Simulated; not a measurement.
A structure of (In,Ga,Al,Sc)2O3 alloy cell AlGaInScO6 (bixbyite start) off equilibrium:

```
CELL_PARAMETERS angstrom
     -4.80950     4.81386     4.82163
      4.81742    -4.83080     4.84647
      4.82454     4.84584    -4.83856
ATOMIC_POSITIONS crystal
  Sc 0.28539 0.53183 0.76177
  Sc 0.70386 0.45873 0.23837
  In 0.22483 0.97709 0.24786
  In 0.78199 0.03238 0.75262
  Al 0.74372 0.27315 0.52415
  In 0.25685 0.72633 0.47559
  Al 0.25789 0.21932 0.96856
  Ga 0.74086 0.78290 0.03506
  Al 0.53957 0.74927 0.28073
  Al 0.47846 0.25635 0.73185
  Ga 0.96424 0.25045 0.22330
  Ga 0.01550 0.74141 0.76268
  In 0.00449 0.49593 0.99192
  Sc 0.00059 0.01522 0.50774
  Sc 0.49580 0.48721 0.49067
  Ga 0.49961 0.00554 0.01058
  O  0.54351 0.75756 0.52363
  O  0.49263 0.23438 0.46636
  O  0.70291 0.97500 0.95256
  O  0.29981 0.05090 0.05796
  O  0.96127 0.50096 0.23510
  O  0.00598 0.45746 0.72255
  O  0.76876 0.73305 0.26256
  O  0.23278 0.27975 0.76806
  O  0.54847 0.52105 0.78533
  O  0.44313 0.46504 0.20405
  O  0.95045 0.73750 0.97015
  O  0.05697 0.25962 0.02523
  O  0.26093 0.00000 0.53431
  O  0.74360 0.03295 0.47418
  O  0.25630 0.77720 0.74634
  O  0.73567 0.22404 0.27793
  O  0.77316 0.54424 0.53112
  O  0.22142 0.44314 0.46758
  O  0.00730 0.95549 0.73244
  O  0.99524 0.04634 0.26548
  O  0.50535 0.22845 0.94872
  O  0.49501 0.76825 0.05197
  O  0.71343 0.26350 0.76500
  O  0.29226 0.74100 0.22794
```

All values below come from PBE (plane waves to 420 eV, PAW). Spin–orbit coupling is left out. Its k-point mesh 3×3×3, Fermi–Dirac width 0.01 eV.

**Question.** What forces act on the atoms (eV/Å, in the order given), and what is the pressure?

**Answer.** 
| atom | Fx | Fy | Fz |
|---|---|---|---|
| Sc1 | 0.023 | -0.073 | 0.118 |
| Sc2 | -0.035 | 0.135 | 0.150 |
| In3 | -0.079 | -0.148 | -0.034 |
| In4 | 0.011 | 0.164 | -0.181 |
| Al5 | -0.128 | -0.042 | -0.018 |
| In6 | 0.091 | 0.046 | -0.090 |
| Al7 | -0.047 | 0.011 | -0.180 |
| Ga8 | -0.059 | -0.002 | 0.190 |
| Al9 | 0.128 | -0.205 | -0.053 |
| Al10 | -0.120 | 0.141 | 0.043 |
| Ga11 | -0.013 | -0.034 | -0.008 |
| Ga12 | 0.046 | 0.158 | 0.145 |
| In13 | 0.164 | -0.008 | -0.014 |
| Sc14 | -0.084 | 0.079 | 0.012 |
| Sc15 | 0.125 | 0.055 | -0.061 |
| Ga16 | -0.113 | -0.069 | -0.056 |
| O17 | 0.099 | 0.033 | 0.058 |
| O18 | 0.047 | -0.207 | 0.007 |
| O19 | 0.036 | -0.031 | 0.108 |
| O20 | 0.030 | 0.002 | -0.095 |
| O21 | 0.007 | -0.098 | 0.069 |
| O22 | 0.013 | 0.104 | -0.010 |
| O23 | -0.092 | 0.252 | -0.104 |
| O24 | 0.049 | -0.245 | -0.012 |
| O25 | -0.007 | -0.039 | -0.005 |
| O26 | -0.018 | -0.015 | -0.028 |
| O27 | 0.046 | 0.185 | 0.012 |
| O28 | -0.201 | -0.027 | 0.061 |
| O29 | -0.097 | -0.024 | -0.022 |
| O30 | 0.101 | -0.063 | 0.135 |
| O31 | -0.047 | 0.011 | 0.020 |
| O32 | 0.104 | 0.068 | -0.061 |
| O33 | -0.048 | -0.170 | 0.002 |
| O34 | -0.035 | 0.168 | -0.080 |
| O35 | -0.034 | 0.011 | 0.017 |
| O36 | 0.028 | -0.049 | -0.001 |
| O37 | 0.067 | -0.019 | 0.088 |
| O38 | 0.063 | -0.030 | -0.068 |
| O39 | -0.028 | 0.022 | 0.015 |
| O40 | 0.007 | -0.048 | -0.071 |

Pressure: 0.10 GPa.
